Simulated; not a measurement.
Take TiSe2 in the CdI2 type structure (space group P-3m1, No. 164; layered, stacked along the Cartesian z axis) as the base.

```xyz
3
Lattice="3.5434 0.0000 0.0000 -1.7717 3.0687 0.0000 0.0000 0.0000 6.0755" Properties=species:S:1:pos:R:3 pbc="T T T"
Ti     0.0000     0.0000     0.0000
Se     0.0000     2.0458     1.5212
Se     1.7717     1.0229     4.5542
```

The values are results of r2SCAN+rVV10 (PAW; 500 eV plane waves; no SOC), not measurements.

It is then changed as follows: a free-standing slab of 3 layers (9 atoms, 3 a layer) is cut normal to the stacking axis, with 15 Å of vacuum and the in-plane cell relaxed.

Q: Predict the new thickness between the outermost nuclei.

A: The thickness between the outermost nuclei is 15.24 Å.

Q: What does the calculation give for the excess energy per area of both faces after the change?

A: The excess energy per area of both faces (slab less bulk energy over the cell's area: twice a surface energy) amounts to 0.4 J/m² (uncertain by up to 0.1 J/m²).

The excess energy carries the mismatch between the slab's and the bulk's meshes. No phonon test of stability was made. All final runs are without spin polarisation.
